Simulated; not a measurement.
YN under load (space group I4/mmm), r2SCAN with spin-orbit coupling, rigid bands. Condition of this run: biaxial stress xx = yy = 2 GPa (compression positive) (the target of the relaxation). Band gap 0.53 eV, N_c = 1.04e19 cm⁻³ and N_v = 1.84e19 cm⁻³ at 300 K, conductivity masses along z (a = (0.00, 2.44, 2.45) Å; b = (2.44, 0.00, 2.45) Å; c = (2.44, 2.44, 0.00) Å) of 0.187 mₑ (electrons) and 0.880 mₑ (holes). Take k_BT = 0.02585 eV.

**Question.** Find the intrinsic carrier density and the intrinsic Fermi level.

**Answer.** n_i = √(N_c N_v) exp(−E_g/2k_BT) = 1.38e19 × exp(−10.25) = 4.9e14 cm⁻³. The level lies (k_BT/2) ln(N_v/N_c) = 7 meV from mid-gap (positive towards the conduction band). Each 0.1 eV added to the gap lowers n_i by a factor of 6.9.

**Question.** What thermal injection velocity √(2k_BT/πm) limits a ballistic channel along the direction named?

**Answer.** 1.24e7 cm/s for electrons and 5.74e6 cm/s for holes, a ratio of √(m_h/m_e) = 2.17, for dilute carriers.

**Question.** What built-in voltage has an abrupt junction with N_A = 1e16 and N_D = 1e18 cm⁻³, all dopants ionised?

**Answer.** V_bi = E_g/e − (k_BT/e) ln(N_c N_v/(N_A N_D)) = 0.53 − 0.02585 × 9.86 = 0.28 V, for the computed gap.

Rigid bands with the computed gap; masses take one relaxation time for all states.
